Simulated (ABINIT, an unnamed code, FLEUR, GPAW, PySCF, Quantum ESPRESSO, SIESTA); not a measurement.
## One structure in several programs: K2S (Fm-3m, 3 atoms in the cell)

Self-consistent single point.

```xyz
3
Lattice="0.0000 3.6765 3.6765 3.6765 0.0000 3.6765 3.6765 3.6765 0.0000" Properties=species:S:1:pos:R:3 pbc="T T T"
K      5.5148     5.5148     5.5148
K      1.8383     1.8383     1.8383
S      0.0000     0.0000     0.0000
```

Shared settings, as the unnamed code writes them: kpoints.mp_grid.grid = 3 3 3; scf.occupations.method = fermi_dirac; scf.occupations.width = 0.01 eV. Potentials and cutoffs stand in the table.

```csv
code,model,pressure (GPa),gap on the mesh (eV),cutoff
GPAW,"PBE, GPAW PAW datasets PBE (gpaw-data 1.0.1)",0.83,2.469,550 eV
ABINIT,"PBE, PAW (JTH v2.0 PBE PAW)",0.94,2.465,571 eV
unnamed code,"PBE, default PAW files",0.89,2.468,default
Quantum ESPRESSO,"PBE, GBRV 1.5 ultrasoft (PBE) pseudopotentials",0.08,2.466,40 Ry
SIESTA,"GGA PBE, numerical atomic orbitals TZP, PseudoDojo PBE standard norm-conserving potentials (rewritten from UPF to PSML)",0.82,2.182,grid 300 Ry
PySCF,"PBE, Gaussian basis gth-dzvp-molopt-sr, GTH pseudopotentials gth-pbe, FFT density fitting with multigrid",–,2.552,grid 60 Ha
FLEUR,"PBE, all-electron FLAPW (FLEUR), scalar-relativistic valence",–,2.488,Kmax 3.8 1/bohr
```

A dash marks a value that a program does not give, or that is left out as unsure.

Gaps are read on the mesh.

The spread over the programs that give each value: pressure within 0.86 GPa; gap on the mesh within 0.370 eV.

SIESTA and PySCF use small atom-centred bases, whose incompleteness enters pressures, forces and empty levels differently from a plane-wave cutoff. FLEUR treats all electrons, but the usual bases taken here (sphere radii, linearisation, local orbitals, empty states) were not tested for convergence, so the values are no reference for the others. The unnamed code's pressure is given at a fixed set of plane waves, as the other plane-wave codes print theirs. Such pressures shift with an unconverged cutoff. Quantum ESPRESSO's 0.08 GPa, at 40 Ry, makes nearly the whole spread in pressure; its cutoff was not tested for convergence here, so the spread is no measure of how far the programs themselves differ. In the gap, SIESTA (by 0.285) lies more than 0.12 eV from the median of the plane-wave programs.

On the base mesh (4 4 4) the same programs gave: the unnamed code pressure 0.89 GPa, gap on the mesh 2.435 eV; Quantum ESPRESSO pressure 0.09 GPa, gap on the mesh 2.433 eV; ABINIT pressure 0.94 GPa, gap on the mesh 2.433 eV; GPAW pressure 0.83 GPa, gap on the mesh 2.437 eV; PySCF gap on the mesh 2.521 eV; FLEUR gap on the mesh 2.456 eV; SIESTA pressure 0.89 GPa, gap on the mesh 2.167 eV.

The starting cell comes from a database of computed structures (which also holds hypothetical and non-ambient phases and stackings), without a prior relaxation at this level. Its lattice was rescaled by a random factor within 2.5 % of one.

Left out of this page: CP2K (on another mesh); Elk (not drawn, or without a comparable value).

Keys are those of the unnamed code.
